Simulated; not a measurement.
Several settings converged on TaSb₂ (Cm, 6 atoms in the cell)

```xyz
6
Lattice="5.1531 -1.8544 0.0000 5.1531 1.8544 0.0000 -4.2584 0.0000 7.2209" Properties=species:S:1:pos:R:3 pbc="T T T"
Ta     5.2949     0.0000     5.9062
Ta     0.7529     0.0000     1.3647
Sb    -0.7513     0.0000     3.8654
Sb     6.7991     0.0000     3.3556
Sb     3.7003     0.0000     0.7965
Sb     2.3474     0.0000     6.4244
```

Base method: PBEsol, default PAW files made with PBE (plane waves).

Base settings: basis.ecutwfc = 420 eV; kpoints.mp_grid.grid = 6 6 2; hamiltonian.xc = pbesol; hamiltonian.pseudopotentials = {kind: paw} (the program's default PAW files); scf.occupations.method = gaussian; scf.occupations.width = 0.1 eV.

The count of work is k-points × plane waves × bands × iterations; it is no time. 

**The k-point mesh at a smearing width of 0.02 eV**

In this ladder: scf.occupations.width = 0.02 eV.

Only quantities that move along the ladder and can be compared are tabulated.

| kpoints.mp_grid.grid | free energy less the last step's (meV/atom) | pressure (GPa) | largest difference of a force vector from the last step's (eV/Å) |
|---|---|---|---|
| 4 4 2 | 2.59 | -3.86 | 0.067 |
| 5 5 3 | -0.78 | -3.92 | 0.053 |
| 6 6 3 | -1.38 | -3.94 | 0.034 |
| 9 9 4 | 0.23 | -3.93 | 0.012 |
| 13 13 6 | 0.03 | -3.93 | 0.003 |
| 19 19 9 | 0.00 | -3.93 | 0.000 |

Coarsest kpoints.mp_grid.grid that holds the forces within 0.01 eV/Å of the last step, with all finer ones: 13 13 6; the step before is off by 0.012 eV/Å.

Coarsest kpoints.mp_grid.grid that holds the pressure within 0.05 GPa of the last step, with all finer ones: 5 5 3; the step before is off by 0.07 GPa.

Coarsest kpoints.mp_grid.grid that holds the free energy within 2 meV/atom of the last step, with all finer ones: 5 5 3; the step before is off by 2.6 meV/atom.

**The width of Fermi-Dirac smearing**

In this ladder: kpoints.mp_grid.grid = 10 10 4; scf.occupations.method = fermi_dirac.

Narrow widths need finer meshes than wide ones, so the last steps can hold mesh noise.

Only quantities that move along the ladder and can be compared are tabulated; pressure and forces are left out.

| scf.occupations.width | free energy less the last step's (meV/atom) | energy extrapolated to zero width less the last step's (meV/atom) |
|---|---|---|
| 1 eV | -911.37 | 132.59 |
| 0.5 eV | -165.26 | 48.91 |
| 0.3 eV | -40.65 | 14.74 |
| 0.1 eV | 0.00 | 0.00 |

Widest scf.occupations.width that holds the energy extrapolated to zero width within 2 meV/atom: not settled: the last two steps still differ by 15 meV/atom, over half the tolerance, so the ladder does not show it.

Widest scf.occupations.width that holds the free energy within 5 meV/atom: not settled: the last two steps still differ by 41 meV/atom, over half the tolerance, so the ladder does not show it.

The extrapolation to zero width removes most of the smearing's effect on the energy.

**Shifted k-point meshes**

In this ladder: kpoints.mp_grid.shift = 0.5 0.5 0.5.

Only quantities that move along the ladder and can be compared are tabulated.

```csv
kpoints.mp_grid.grid,free energy less the last step's (meV/atom),pressure (GPa),largest difference of a force vector from the last step's (eV/Å),count of work / last
2 2 1,50.98,-2.98,0.895,0.017
4 4 2,-5.09,-3.98,0.081,0.075
5 5 3,1.10,-3.88,0.054,0.21
7 7 4,0.08,-3.93,0.018,0.49
9 9 5,0.00,-3.93,0.000,1.0
```

Coarsest kpoints.mp_grid.grid that holds the free energy within 1 meV/atom of the last step, with all finer ones: 7 7 4; the step before is off by 1.1 meV/atom.

Coarsest kpoints.mp_grid.grid that holds the pressure within 0.2 GPa of the last step, with all finer ones: 4 4 2, at 0.075 of the last step's count of work; the step before is off by 0.95 GPa.

Coarsest kpoints.mp_grid.grid that holds the forces within 0.02 eV/Å: not settled: the last two steps still differ by 0.018 eV/Å, over half the tolerance, so the ladder does not show it.

On the base run: the starting cell comes from a database of computed structures (which also holds hypothetical and non-ambient phases and stackings), without a prior relaxation at this level. Its lattice was rescaled by up to half a per cent. One Ta atom was moved a little off its site on purpose, which lowers the crystal's symmetry from C2/m to Cm. Spin polarisation is off. In the base run, with a pressure of about -4 GPa the cell is away from its equilibrium volume at this level. The program's pressure includes its estimate of the finite-basis (Pulay) stress. Without a gap this mesh is coarse (it stands for a supercell whose shortest vector is 17 Å).

Left out of this page: 1 run of the series stopped by limits of time or memory; 2 runs of the series outside the window shown, repeating another row's setting, or not comparable.

Keys are those of the program.
